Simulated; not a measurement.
A set of cells, compared by their density of states at the Fermi level.

Cell A: TiN (rock salt, Fm-3m), 2 atoms in the cell; spin state with PBE: run without spin, k-point mesh 14×14×14 on the run's own vectors.
```
CELL_PARAMETERS angstrom
      0.00000     2.12352     2.12352
      2.12352     0.00000     2.12352
      2.12352     2.12352     0.00000
ATOMIC_POSITIONS crystal
  Ti 0.00000 0.00000 0.00000
  N  0.50000 0.50000 0.50000
```

Cell B: W (bcc, Im-3m), 1 atom in the cell; spin state with PBE: run without spin, k-point mesh 26×26×26 on the run's own vectors.
```
W
1.0
   -1.59185     1.59185     1.59185
    1.59185    -1.59185     1.59185
    1.59185     1.59185    -1.59185
W
1
Direct
  0.00000   0.00000   0.00000
```

Cell C: Co (hcp, P6₃/mmc), 2 atoms in the cell; spin state with PBE: parallel moments, net moment 3.2 μB a cell, k-point mesh 30×30×16 on the run's own vectors.
```
CELL_PARAMETERS angstrom
      2.49335     0.00000     0.00000
     -1.24668     2.15930     0.00000
      0.00000     0.00000     4.03685
ATOMIC_POSITIONS crystal
  Co 0.33333 0.66667 0.25000
  Co 0.66667 0.33333 0.75000
```

Cell D: Ru (hcp, P6₃/mmc), 2 atoms in the cell; spin state with PBE: run without spin, k-point mesh 30×30×14 on the run's own vectors.
```cif
data_Ru2
_chemical_formula_sum 'Ru2'
_space_group_name_H-M_alt 'P63/mmc'
_space_group_IT_number 194
_space_group_name_Hall '-P 6c 2c'
_cell_length_a 2.72185
_cell_length_b 2.72185
_cell_length_c 4.29393
_cell_angle_alpha 90.000
_cell_angle_beta 90.000
_cell_angle_gamma 120.000
loop_
_atom_site_label
_atom_site_type_symbol
_atom_site_symmetry_multiplicity
_atom_site_Wyckoff_symbol
_atom_site_fract_x
_atom_site_fract_y
_atom_site_fract_z
_atom_site_occupancy
Ru1 Ru 2 c 0.33333 0.66667 0.25000 1
```

Computed with an electronic-structure code (plane waves, PAW), the program's default PAW set, cutoff 420 eV, 500 eV for r2SCAN. The structures are at rest with PBE; other levels are single points on them. Neutral cells; Fermi-Dirac smearing of at most 0.10 eV in the solids, energies taken to zero width. The lattices are those relaxed with PBE, so at other levels the solids can be strained, which adds to the spread. Spin-orbit coupling is left out. No Hubbard U is applied. No search over spin orders was made beyond those shown. A dispersion term ran beside these levels; it doesn't touch the electrons. Cell C has a net moment of 3.5 μB with r2SCAN and 3.2 μB with PBE. Both spins, broadened by a Gaussian of 0.2 eV on the run's mesh.

Question: Give the density of states at the Fermi level (states/eV per atom) at the level PBE, cell by cell.

Answer: 
```json
[
 {"cell": "A", "PBE": "0.45"},
 {"cell": "B", "PBE": "0.47"},
 {"cell": "C", "PBE": "0.91"},
 {"cell": "D", "PBE": "0.84"}
]
```

With PBE the value is lowest for A and highest for C.

Question: How do the other levels compare?

Answer: 
```csv
cell,r2SCAN
A,0.44
B,0.41
C,0.82
D,0.81
```

With r2SCAN the value is lowest for B and highest for C.

The program is a code for electronic structure.
